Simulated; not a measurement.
Defect migration in SrMoO4 (I4_1/a): Sr vacancy, charge state -2. The step: a nearby Sr atom hops onto the vacant site; the atom moves 3.86 Å along (-0.47, 0.00, 0.24) of the unit cell; the moving atom starts with neighbours O at 2.51, O at 2.56, O at 2.58, O at 2.64, O at 2.65, 2 O at 2.70, O at 2.71 Å and ends with O at 2.51, O at 2.56, O at 2.58, O at 2.64, O at 2.65, 2 O at 2.70, O at 2.71 Å. DFT values are from the program (plane-wave PAW, 420 eV unless said) in a cell of 96 host sites, spin-restricted, static, with no finite-size correction. The charge state is imposed; whether it is stable for some Fermi level was not computed. Forms of the defect that were not tried may lie lower. For the PBE band: the saddle point's order was not checked, and it lies on a symmetry element of the cell, where a band can be held.

| Level | Forward barrier (eV) | Cost of the band or of the saddle's single point |
|---|---|---|
| CHGNet universal potential (has no charge state), its own band | 1.45 | - |
| PBE, the Γ point alone, band relaxed | 1.67 | very roughly 30 core-minutes |
| PBE, a 2×2×2 k-point mesh shifted by half a step, same geometries | 1.67 | very roughly 14 core-minutes |

The program is an electronic-structure code.
